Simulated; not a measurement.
**Step by step: energy of the reaction between neutral defects in AlN (wurtzite, P6₃mc)**

We look at the energy of the reaction between neutral defects in AlN (wurtzite, P6₃mc). Reaction: cell B + Al (fcc) → cell A + 1/2 N2 (gas). Negative: the products are lower in energy.

A: a supercell of 72 sites of AlN (wurtzite, P6₃mc) with one empty Al site amid 4 N; one empty N site amid 4 Al; Al off the lattice sites (4 N at 1.82–2.03 Å); Ca off the lattice sites (4 N at 2.31–2.41 Å and 5 Al at 2.46–2.57 Å); the closest two of these centres are 1.0 Å apart, the farthest 2.9 Å; an odd number of electrons; spin state with PBE: net moment 1.0 μB a cell.

B: a supercell of 72 sites of AlN (wurtzite, P6₃mc) with Ca on an Al site (4 N at 2.19–2.25 Å); partly filled levels (a metallic host or states in the gap) with PBE; an odd number of electrons; spin state with PBE: parallel moments, net moment 1.0 μB a cell.

Method: PAW, neutral cells at 0 K with nuclei at rest, on structures from PBE. The program runs with its default PAW set. Other levels take these structures. The lattices are those relaxed with PBE, so at other levels the solids can be strained, which adds to the spread. Larger cells are relaxed from a start prepared with the learned potential CHGNet, on a coarser mesh till forces fall under 0.03 eV/Å, which some starts already meet. The r2SCAN runs included a D4 dispersion term, which is taken off here; PBEsol was run without one. No search over spin orders was made beyond those shown.

Total energies of the cells in eV, at zero smearing width. They compare only within one column; the weights balance every element.

```tsv
cell	atoms	weight	r2SCAN	PBEsol
A: AlN:Al_i + Ca_i + V_Al + V_N	72	+1	-34848.73162	-34017.54877
B: AlN:Ca_Al	72	−1	-34702.11288	-33879.53208
Al (fcc)	1	−1	-540.40590	-524.54786
N2 (gas)	2	+1/2	-769.61785	-756.94351
```

r2SCAN: (-34848.73162) − (-34702.11288) − (-540.40590) + 1/2 × (-769.61785) = 8.978 eV.

PBEsol: (-34017.54877) − (-33879.53208) − (-524.54786) + 1/2 × (-756.94351) = 8.059 eV.

What follows from the r2SCAN value: Per mole of the reaction as written, 8.978 eV × 96.485 = 866.2 kJ.
